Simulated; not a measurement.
A set of related cells and their density of states at the Fermi level.

Cell A: Mo (bcc, Im-3m), 1 atom in the cell; spin state with PBE: run without spin, k-point mesh 26×26×26 on the run's own vectors.
```yaml
crystal:
  lattice:
    - [-1.58059, 1.58059, 1.58059]
    - [1.58059, -1.58059, 1.58059]
    - [1.58059, 1.58059, -1.58059]
  atoms:
    - { symbol: Mo, position: [0.00000, 0.00000, 0.00000] }
```

Cell B: Ru (hcp, P6₃/mmc), 2 atoms in the cell; spin state with PBE: run without spin, k-point mesh 30×30×14 on the run's own vectors.
```cif
data_Ru2
_chemical_formula_sum 'Ru2'
_space_group_name_H-M_alt 'P 1'
_space_group_IT_number 1
_cell_length_a 2.72185
_cell_length_b 2.72185
_cell_length_c 4.29393
_cell_angle_alpha 90.000
_cell_angle_beta 90.000
_cell_angle_gamma 120.000
loop_
_space_group_symop_operation_xyz
  'x, y, z'
loop_
_atom_site_label
_atom_site_type_symbol
_atom_site_fract_x
_atom_site_fract_y
_atom_site_fract_z
_atom_site_occupancy
Ru1 Ru 0.33333 0.66667 0.25000 1
Ru2 Ru 0.66667 0.33333 0.75000 1
```

All numbers come from an electronic-structure code, plane waves with PAW, the program's default PAW set, cutoff 420 eV, 500 eV for r2SCAN. The structures are at rest with PBE; other levels are single points on them. Neutral cells; Fermi-Dirac smearing of at most 0.10 eV in the solids, energies taken to zero width. The lattices are those relaxed with PBE, so at other levels the solids can be strained, which adds to the spread. Spin-orbit coupling is left out. A dispersion term ran beside these levels; it doesn't touch the electrons. Both spins, broadened by a Gaussian of 0.2 eV on the run's mesh.

Give the density of states at the Fermi level (states/eV per atom) at the level PBE, cell by cell.


| cell | PBE |
|---|---|
| A | 0.64 |
| B | 0.84 |

With PBE the value of B exceeds that of A by 0.2 states/eV per atom.

Does the picture change with the functional?


```
system  r2SCAN
------  ------
A         0.57
B         0.81
```

With r2SCAN the value of B exceeds that of A by 0.24 states/eV per atom.
